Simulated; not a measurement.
Band structure of Rb2ZnF4 (P1, 7 atoms in the cell).

```xyz
7
Lattice="-2.0614 2.0614 6.8413 2.0614 -2.0614 6.8413 2.0614 2.0614 -6.8413" Properties=species:S:1:pos:R:3 pbc="T T T"
Rb     0.0313    -0.0388     4.8290
Rb    -0.0075    -0.0197     8.8673
Zn    -0.0120    -0.0003    -0.0261
F      0.0018     0.0251     2.0279
F     -0.0183     0.0050    11.6498
F     -0.0053     2.0816     0.0174
F      2.0714     0.0086    -0.0003
```

Computed with LDA (PW92), PAW files made with PBE (plane waves).

Settings: basis.ecutwfc = 420 eV; kpoints.mp_grid.grid = 3 3 4; hamiltonian.xc = lda; hamiltonian.pseudopotentials = {kind: paw} (the program's default PAW files); scf.occupations.method = fixed; kpoints.band_path.npoints = 8.

The starting cell comes from a database of computed structures (which also holds hypothetical and non-ambient phases and stackings), without a prior relaxation at this level. Its atoms were displaced at random from the sites of space group no. 139.

Q: Predict the gap along the standard path and the places of the band edges.

A: The gap along the path is 4.16 eV, from X to Γ; the smallest direct gap on it is 5.32 eV.

Levels in eV from the top of the valence band on the path, bands 26 to 33:
```json
[
 {"point": "Γ", "26": "-1.36", "27": "-1.34", "28": "-1.16", "29": "-1.16", "30": "4.16", "31": "7.20", "32": "7.48", "33": "8.33"},
 {"point": "X", "26": "-1.14", "27": "-1.11", "28": "-0.22", "29": "0.00", "30": "7.17", "31": "7.81", "32": "8.00", "33": "8.41"},
 {"point": "Y", "26": "-1.16", "27": "-1.11", "28": "-0.23", "29": "-0.04", "30": "7.21", "31": "7.76", "32": "7.97", "33": "8.49"},
 {"point": "S", "26": "-1.54", "27": "-1.40", "28": "-1.22", "29": "-0.19", "30": "7.04", "31": "7.46", "32": "7.50", "33": "9.51"},
 {"point": "Z", "26": "-1.34", "27": "-1.33", "28": "-1.17", "29": "-1.16", "30": "5.13", "31": "5.98", "32": "7.10", "33": "8.56"},
 {"point": "S1", "26": "-1.54", "27": "-1.40", "28": "-1.22", "29": "-0.19", "30": "7.04", "31": "7.46", "32": "7.50", "33": "9.51"},
 {"point": "N", "26": "-1.56", "27": "-1.40", "28": "-1.21", "29": "-0.19", "30": "7.07", "31": "7.38", "32": "7.60", "33": "9.60"},
 {"point": "P", "26": "-1.13", "27": "-1.12", "28": "-0.24", "29": "0.00", "30": "7.42", "31": "7.43", "32": "8.03", "33": "8.36"},
 {"point": "Y1", "26": "-1.16", "27": "-1.11", "28": "-0.23", "29": "-0.04", "30": "7.21", "31": "7.76", "32": "7.98", "33": "8.49"}
]
```

Keys are those of the program.
